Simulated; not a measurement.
Consider Pb in the fcc (Cu type) structure (space group Fm-3m, No. 225; relaxed with 0.1 eV smearing).

```
CELL_PARAMETERS angstrom
      0.00000     2.46707     2.46707
      2.46707     0.00000     2.46707
      2.46707     2.46707     0.00000
ATOMIC_POSITIONS crystal
  Pb 0.00000 0.00000 0.00000
```

Cartesian axes are those of the cell as printed.

Level of theory: plane-wave PAW DFT at the PBEsol level (unnamed code 420 eV), no SOC.

Strains are applied to the cell and any free atomic positions relax; under biaxial strain the out-of-plane vector relaxes too.

One change was made to it. Results:

The volume per atom decreases by 0.11 Å³, from 30.03 Å³ to 29.92 Å³; the pressure (mean of the normal stresses, compression positive) goes from zero to 0.2 GPa.

**Question.** What was done to the base?
A) uniaxial strain ε_zz = −4.20 %
B) biaxial strain −0.68 %, plane normal [001], relaxed out of plane
C) isotropic strain −5.26 %
D) biaxial strain +1.17 %, plane normal [111], relaxed out of plane

**Answer.** B, biaxial strain −0.68 %, plane normal [001], relaxed out of plane. For comparison, the pressure in the other runs: uniaxial strain ε_zz = −4.20 % gives 2.3 GPa; isotropic strain −5.26 % gives 11.4 GPa; biaxial strain +1.17 %, plane normal [111], relaxed out of plane gives -0.6 GPa.

Whether these cells are dynamically stable was not tested.
